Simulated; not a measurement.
We consider MgH2 (P4₂/mnm, No. 136, 6 atoms in the cell; start COD 2310000), described by G0W0@PBEsol (unnamed code hard PAW, contour deformation, complete-basis limit).

Run with largest k mesh 6×6×8 (not extrapolated in the mesh).

Cell (lattice as listed in the COD entry; its a axis is slightly longer than measurements of MgH2 usually give):

```xyz
6
Lattice="4.5618 0.0000 0.0000 0.0000 4.5618 0.0000 0.0000 0.0000 3.0205" Properties=species:S:1:pos:R:3 pbc="T T T"
Mg     0.0000     0.0000     0.0000
Mg     2.2809     2.2809     1.5103
H      1.3918     1.3918     0.0000
H      0.8891     3.6727     1.5103
H      3.1700     3.1700     0.0000
H      3.6727     0.8891     1.5103
```

**Question.** What does this level give for the band gap?

**Answer.** 
- band gap: 5.68 eV (indirect)

Note: the correction to the complete basis was taken at k points off the band edges; cell and atoms aren't relaxed at this level; the gap holds a correction of +0.18 eV to the complete basis, taken at k points off the band edges; the gap is lowered by 0.08 eV for band edges off the mesh, as the parent functional finds them.
